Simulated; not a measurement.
The parent structure is MgSe in the rock salt structure (space group Fm-3m, No. 225; a = 5.450 Å).

Now apply this change: cell and atoms relaxed at a pressure of 18 GPa.

Levels (PAW): PBEsol (420 eV, no SOC); r2SCAN (500 eV, no spin-orbit coupling); HSE06 (420 eV, no spin-orbit coupling).

At the geometry relaxed with PBEsol, these levels gave the following band gaps, in shuffled order: (a) 2.81 eV, (b) 2.06 eV, (c) 3.03 eV.

Task: Match each gap to its level.

Result: (a) r2SCAN; (b) PBEsol; (c) HSE06.

Single points use the geometry relaxed with PBEsol. HSE06 gaps are upper bounds (no full band path). Load acts through the strain it causes; cell and atoms are relaxed under it. No phonon test of stability was made. No other phases were tried under pressure.
